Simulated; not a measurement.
**PbTiO3: Pb on a Ti site (antisite), symmetric start**

Base system: a 20-atom supercell of PbTiO$_{3}$ (space group P4mm, No. 99; a = 3.839 Å, c = 4.781 Å) at its relaxed geometry.

Now apply this change: a neutral Pb on a Ti site (antisite), symmetric start, atoms relaxed at fixed cell.

All numbers come from PBE/PAW, no spin-orbit coupling. k-mesh 5×5×5 (Γ-centred); smearing 0.01 eV (Fermi–Dirac).

| quantity | base | changed | shift |
|---|---|---|---|
| pressure | 0.0 GPa | 4.6 GPa | +4.6 GPa |
| gap of the supercell | 1.97 eV | 1.19 eV | -0.78 eV |
| total moment of the cell | – | 0.0 μB | – |
| energy gained by relaxation | – | 2.63 eV | – |
| largest displacement of a host atom from its site in the perfect cell | – | 0.37 Å | – |
| mean distance from the defect site to its nearest host atoms | 1.74 Å | 2.05 Å | +0.31 Å |

The magnetic state is the one reached from the starting moments; the real material's order can differ, and small cells can't hold many antiferromagnetic ones. In so small a cell the defect repeats every few ångströms: this is an ordered compound, not a dilute defect. The defect started on the symmetric site and kept its symmetry, so it may sit on a saddle. Spin-orbit coupling, missing from the scalar runs, can matter with Pb. Seeded moments were not kept for Pb on a Ti site (antisite). Spin-polarised in the final run: Pb on a Ti site (antisite); the other runs are not. The defect cell is spin-polarised and ends with 0.0 μB.
